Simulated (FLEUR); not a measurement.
Input and output of a self-consistent single point for InCuS2 (I-42d, 8 atoms in the cell) (FLEUR).

Computed with FLEUR with PBE, all-electron FLAPW (FLEUR), scalar-relativistic valence.

The change in words: lattice scaled by 0.98. Reference geometry:
```
CELL_PARAMETERS angstrom
     -2.81182     2.81182     5.66711
      2.81182    -2.81182     5.66711
      2.81182     2.81182    -5.66711
ATOMIC_POSITIONS crystal
  In 0.50000 0.50000 0.00000
  In 0.25000 0.75000 0.50000
  Cu 0.75000 0.25000 0.50000
  Cu 0.00000 0.00000 0.00000
  S  0.87500 0.90380 0.52880
  S  0.09620 0.62500 0.97120
  S  0.37500 0.34620 0.47120
  S  0.65380 0.12500 0.02880
```

Reference input (self-consistent single point, DFT, PBE, all-electron FLAPW (FLEUR), scalar-relativistic valence): Kmax = 4 1/bohr; GmaxXC = 16 1/bohr; xcFunctional = pbe; jspins = 1; l_soc = F; mode = gauss; fermiSmearingEnergy = 0.00499791 Htr; mesh (inpgen div1-3) = 4 4 4; inpgen gamma flag = true; Gmax = 16 1/bohr; numbands = 0; maxIterBroyd = 99. This run's input differs from it in these lines:

```diff
@@ -3,5 +3,5 @@
 &input film=f /
--5.3135621528 5.3135621528 10.7092952668
-5.3135621528 -5.3135621528 10.7092952668
-5.3135621528 5.3135621528 -10.7092952668
+-5.2072915145 5.2072915145 10.4951099283
+5.2072915145 -5.2072915145 10.4951099283
+5.2072915145 5.2072915145 -10.4951099283
 1.0
@@ -49,5 +49,5 @@
          <bravaisMatrix>
-            <row-1>   -5.3135621528000003     5.3135621528000003    10.7092952667999999</row-1>
-            <row-2>    5.3135621528000003    -5.3135621528000003    10.7092952667999999</row-2>
-            <row-3>    5.3135621528000003     5.3135621528000003   -10.7092952667999999</row-3>
+            <row-1>   -5.2072915144999996     5.2072915144999996    10.4951099282999998</row-1>
+            <row-2>    5.2072915144999996    -5.2072915144999996    10.4951099282999998</row-2>
+            <row-3>    5.2072915144999996     5.2072915144999996   -10.4951099282999998</row-3>
          </bravaisMatrix>
```

Output (repeated stretches shortened):

```
 Iteration:     1   Distance:      15.11728682 me/bohr^3
 Iteration:     2   Distance:      10.62733897 me/bohr^3
 Iteration:     3   Distance:       6.83510480 me/bohr^3
 Iteration:     4   Distance:       6.04019088 me/bohr^3
 Iteration:     5   Distance:       5.91314373 me/bohr^3
   [... 11 lines left out ...]
 Iteration:    17   Distance:       0.00003112 me/bohr^3
 Iteration:    18   Distance:       0.00003688 me/bohr^3
 Iteration:    19   Distance:       0.00001344 me/bohr^3
 Iteration:    20   Distance:       0.00000234 me/bohr^3
 Reset of history
 Run finished successfully
 Stop message:
   Structural relaxation: new displacements generated

[file out, last iteration]
             iter=     21
[...]
          total density-effective poten   -2.7207817617E+04
          total charge density-energy d   -5.5810633509E+02
 Updated energy parameters for spin:           1
[...]
 fermi energy and band-weighting factors:

[...]
FERMIE:
          first approx. to ef    (T=0)  :   0.212957 htr   (energy of the highest occ. eigenvalue)
          number of occ. states  (T=0)  :        468
          first approx. to seigv (T=0)  :  -4.428518 htr
          sum of weights of occ. states :  36.000000
          sum of semicore charge        :   0.000000 e
          fermi energy=   0.21584 har   work function=  -5.87336 ev
          number of valence electrons=  71.99999
   [... lines left out ...]
          total moment                 =     0.00000
 Direct bandgap for spin            1 :    5.6360168258144494E-002  Htr
 ---->    free energy=                    -16673.6166332782 htr
   [... lines left out ...]
 TOTAL FORCE FOR ATOM TYPE=  1  X=  0.000   Y=  0.000   Z= 10.495
                       FX_TOT= 0.000000 FY_TOT= 0.000000 FZ_TOT= 0.000000
 TOTAL FORCE FOR ATOM TYPE=  2  X=  5.207   Y=  0.000   Z= -5.248
                       FX_TOT= 0.000000 FY_TOT= 0.000000 FZ_TOT= 0.000000
 TOTAL FORCE FOR ATOM TYPE=  3  X= -2.304   Y= -2.604   Z=  2.624
                       FX_TOT= 0.002606 FY_TOT= 0.000000 FZ_TOT= 0.000000
```

The run converged in 20 iterations. FLEUR gives forces in its relaxation mode, with a further iteration, so its stop message speaks of a relaxation. Against the reference run the total energy goes up by 5.0 meV/atom and the largest force goes from 0.012 to 0.134 eV/Å.

The starting cell comes from a database of computed structures (which also holds hypothetical and non-ambient phases and stackings), without a prior relaxation at this level. Its lattice was rescaled by a random factor within 2.5 % of one. For this run, on top of that: lattice scaled by 0.98. Spin polarisation is off. Values depend on the basis (sphere radii, cutoffs, local orbitals), which need not be converged. No gap is read from this output. The log's line on a gap gives a spacing of levels on this mesh, which the program prints for metals too.

Cost on one core of a shared machine: roughly 9 min.
